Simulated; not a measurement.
The starting structures come from a database of crystals and need not be the phases stable at ambient conditions.

Crystal: VCu$_{3}$S$_{4}$ (P-43m, not sure to be the ambient phase, 8 atoms a cell, 19.4 Å³ an atom); both levels run on this one cell.

Complex bands along the normal of (001) by the program (plane waves, PAW, no spin-orbit coupling). r2SCAN gives a gap of 1.19 eV and a slowest mid-gap decay of 0.253 1/Å.

**Question.** What does PBE give on the same cell, and what does that do to the current through 2 nm?

**Answer.** Gap 1.05 eV, κ = 0.238 1/Å. The mid-gap transmission through 2 nm changes by exp(2 × 20 × (0.253 − 0.238)) = a factor of 1.8 against r2SCAN.

The program is an electronic-structure code.
